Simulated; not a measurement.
A periodic model of amorphous Ge-Sb-Te (Ge8Sb16Te32):

```
CELL_PARAMETERS angstrom
     12.43748     0.61837     0.11535
      0.61837    12.41333     0.04735
      0.11535     0.04735    11.38204
ATOMIC_POSITIONS crystal
  Ge 0.05270 0.98139 0.89257
  Ge 0.29045 0.59872 0.94002
  Ge 0.36854 0.52396 0.23588
  Ge 0.09506 0.23312 0.71101
  Ge 0.89171 0.79700 0.73806
  Ge 0.41519 0.53547 0.59483
  Ge 0.83090 0.75592 0.03230
  Ge 0.26875 0.93776 0.46306
  Sb 0.07676 0.59234 0.70550
  Sb 0.66677 0.06633 0.71932
  Sb 0.71647 0.32440 0.49690
  Sb 0.30799 0.03284 0.08597
  Sb 0.79613 0.29424 0.15766
  Sb 0.94094 0.03033 0.47343
  Sb 0.86067 0.63082 0.44031
  Sb 0.10677 0.79830 0.21800
  Sb 0.55448 0.77980 0.43815
  Sb 0.58245 0.81043 0.08937
  Sb 0.44118 0.22240 0.38088
  Sb 0.69506 0.48802 0.82874
  Sb 0.02323 0.45298 0.93787
  Sb 0.40968 0.88109 0.82477
  Sb 0.12670 0.30769 0.25576
  Sb 0.44066 0.27058 0.88386
  Te 0.85769 0.17252 0.65795
  Te 0.25382 0.09412 0.83153
  Te 0.06121 0.75313 0.97233
  Te 0.64958 0.63363 0.24989
  Te 0.44676 0.96945 0.59630
  Te 0.62473 0.58855 0.58358
  Te 0.87505 0.81045 0.25901
  Te 0.08804 0.64192 0.45734
  Te 0.76996 0.87585 0.55020
  Te 0.35391 0.68210 0.41030
  Te 0.43688 0.97350 0.29732
  Te 0.81237 0.51815 0.04438
  Te 0.08461 0.02717 0.18740
  Te 0.69012 0.24769 0.90174
  Te 0.90909 0.45148 0.66532
  Te 0.48997 0.48576 0.96151
  Te 0.33739 0.25781 0.13300
  Te 0.15128 0.14961 0.48256
  Te 0.00878 0.23623 0.01460
  Te 0.35220 0.76475 0.08266
  Te 0.06851 0.90580 0.66122
  Te 0.56520 0.39586 0.29163
  Te 0.29859 0.70225 0.72221
  Te 0.72532 0.13088 0.34371
  Te 0.62208 0.73548 0.84840
  Te 0.10888 0.52420 0.15450
  Te 0.51659 0.26856 0.62796
  Te 0.53470 0.03498 0.96388
  Te 0.23005 0.39514 0.75521
  Te 0.82244 0.96113 0.90041
  Te 0.27030 0.40082 0.42226
  Te 0.90206 0.39408 0.35264
```

Computed with PBE-D3(BJ), scalar-relativistic without spin-orbit coupling, PAW (unnamed code default set, large-core Te) (plane waves to 420 eV). Neutral PBE cell, for pressure and energy at the geometry relaxed on one k-point: sampling: a 2×2×2 Γ-centred mesh; Fermi-Dirac width 0.05 eV; no spin polarisation.

A CHGNet melt-quench gave the starting glass, which DFT then relaxed. The hot cell started wider than the set density and was brought back towards it in steps. It is the lowest in DFT energy of 4 quenches. It is a model cell: composition and starting density were chosen by hand, and all elements were melted together. The geometry includes D3(BJ) dispersion. Its density started from a set value of 5.84 and ended at 6.26 g/cm³. The simulated quench (nominally 20 K/ps over its main leg) is rapid and tends to freeze in more defects than a deposited or slowly cooled glass has. One small periodic cell is one sample of the glass; other quenches scatter about these values. Volume and shape were free in the relaxation.

**Question.** Give the pressure and the spacing of the highest filled and lowest empty levels.

**Answer.** 
```yaml
Pressure on a 2×2×2 Γ-centred mesh: 0.14 GPa
Largest force and stress component on that mesh (the relaxation ran on one k-point at (1/4, 1/4, 1/4)): 0.20 eV/Å and 0.4 GPa
Gap on a 2×2×2 Γ-centred mesh (PBE): within the smearing (under twice its width)
```

**Question.** At PBE and the zone centre, how localised are the states just below and above the Fermi level (participation number: the atoms over which a state spreads)?

**Answer.** The highest filled state is spread over 34.7 atoms' worth, largest on Te35, with weights by element (charge in smoothed Voronoi cells) Te 0.70, Sb 0.21, Ge 0.09. The lowest empty state is spread over 35.1 atoms' worth, largest on Sb18, with weights by element (charge in smoothed Voronoi cells) Te 0.51, Sb 0.34, Ge 0.14.

At the zone centre alone these two states lie 0.34 eV apart. On the 2×2×2 mesh the spacing by band count is only 0.06 eV, and the smearing partly fills levels on both sides of it. So small a spacing in one fast-quenched cell at PBE doesn't show the material to be a metal.

Bonds are counted up to Ge-Ge 2.85 Å, Ge-Sb 3.11 Å, Ge-Te 3.12 Å, Sb-Sb 3.34 Å, Sb-Te 3.42 Å, Te-Te 3.31 Å.
